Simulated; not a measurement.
# Response to strain in ZnSnP2

Base system: ZnSnP2 in the chalcopyrite structure (space group I-42d, No. 122).

```yaml
crystal:
  lattice:
    - [-2.82516, 2.82516, 5.66269]
    - [2.82516, -2.82516, 5.66269]
    - [2.82516, 2.82516, -5.66269]
  atoms:
    - { symbol: Zn, position: [0.75000, 0.25000, 0.50000] }
    - { symbol: Zn, position: [0.00000, 0.00000, 0.00000] }
    - { symbol: Sn, position: [0.25000, 0.75000, 0.50000] }
    - { symbol: Sn, position: [0.50000, 0.50000, 0.00000] }
    - { symbol: P, position: [0.10325, 0.12500, 0.47825] }
    - { symbol: P, position: [0.64675, 0.62500, 0.52175] }
    - { symbol: P, position: [0.37500, 0.89675, 0.02175] }
    - { symbol: P, position: [0.87500, 0.35325, 0.97825] }
```

Cartesian axes are those of the cell as printed.

Strains are applied to the cell and any free atomic positions relax; under biaxial strain the out-of-plane vector relaxes too.

Level of theory: r2SCAN, no spin-orbit coupling.

Notes on the quantities. pressure: mean of the normal stresses, compression positive.

```csv
change,pressure,band gap,shortest interatomic distance,gap character
base,0.01 GPa,1.25 eV,2.380 Å,direct at Γ
"biaxial strain −0.23 %, plane normal [001], relaxed out of plane",0.18 GPa,1.25 eV,2.377 Å,direct at Γ
"biaxial strain +2.22 %, plane normal [001], relaxed out of plane",-1.57 GPa,1.02 eV,2.403 Å,direct at Γ
isotropic strain −2.83 %,…,1.40 eV,2.302 Å,–
uniaxial strain ε_zz = −5.79 %,4.97 GPa,1.01 eV,2.329 Å,"indirect, Γ → Γ–M (25 % along)"
tensor shear ε_yz = +2.44 %,0.07 GPa,1.01 eV,2.363 Å,direct at Γ
tensor shear ε_yz = +1.85 %,0.04 GPa,…,…,direct at Γ
```

Q: What belongs in the blanks?

A: 
- isotropic strain −2.83 %, pressure: 7.70 GPa
- tensor shear ε_yz = +1.85 %, band gap: 1.08 eV
- tensor shear ε_yz = +1.85 %, shortest interatomic distance: 2.367 Å

No phonon test of stability was made. Labels are those of the standard path for the cell's own space group.
